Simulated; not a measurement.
# (BaHfO3)5/(KNbO3)2 cubic perovskite (001) superlattice on KTaO3 (KNbO3 held in this type, which need not be the stable form; untilted, as the cell's symmetry holds it, where a distortion can lie lower; ending in P4mm with a mean c/a of 1.08, so no longer cubic)

A (001) superlattice of 5 unit cells of BaHfO3 and 2 of KNbO3 (both in the cubic perovskite type), in-plane lattice that of KTaO3; the cell holds Ba5O21Hf5K2Nb2 (KNbO3 held in this type, which need not be the stable form; untilted, as the cell's symmetry holds it, where a distortion can lie lower; ending in P4mm with a mean c/a of 1.08, so no longer cubic).

The numbers are results of PBE (plane waves to 420 eV, PAW), not measurements. No spin–orbit coupling; the runs are not spin-polarised. Its k-point mesh 9×9×2, Fermi–Dirac width 0.05 eV.

- period = 30.30 Å
- in-plane lattice vector = 4.025 Å
- strain of bulk BaHfO3 held on this lattice, in plane and along the normal = -4.32 %, then +2.53 %

```xyz
35
Lattice="4.0246 0.0000 0.0000 0.0000 4.0246 0.0000 0.0000 0.0000 30.2953" Properties=species:S:1:pos:R:3 pbc="T T T"
Ba     0.0000     0.0000     0.0296
O      2.0123     2.0123    -0.2167
Hf     2.0123     2.0123     2.2673
O      2.0123     0.0000     1.9826
O      0.0000     2.0123     1.9826
Ba     0.0000     0.0000     4.5084
O      2.0123     2.0123     4.2680
Hf     2.0123     2.0123     6.7098
O      2.0123     0.0000     6.4334
O      0.0000     2.0123     6.4334
Ba     0.0000     0.0000     8.9608
O      2.0123     2.0123     8.7161
Hf     2.0123     2.0123    11.1589
O      2.0123     0.0000    10.8833
O      0.0000     2.0123    10.8833
Ba     0.0000     0.0000    13.4097
O      2.0123     2.0123    13.1654
Hf     2.0123     2.0123    15.6076
O      2.0123     0.0000    15.3304
O      0.0000     2.0123    15.3304
Ba     0.0000     0.0000    17.8475
O      2.0123     2.0123    17.6157
Hf     2.0123     2.0123    20.0173
O      2.0123     0.0000    19.7345
O      0.0000     2.0123    19.7345
K      0.0000     0.0000    22.0417
O      2.0123     2.0123    22.0767
Nb     2.0123     2.0123    24.0628
O      2.0123     0.0000    24.0805
O      0.0000     2.0123    24.0805
K      0.0000     0.0000    26.0690
O      2.0123     2.0123    26.0993
Nb     2.0123     2.0123    28.1147
O      2.0123     0.0000    28.1394
O      0.0000     2.0123    28.1394
```
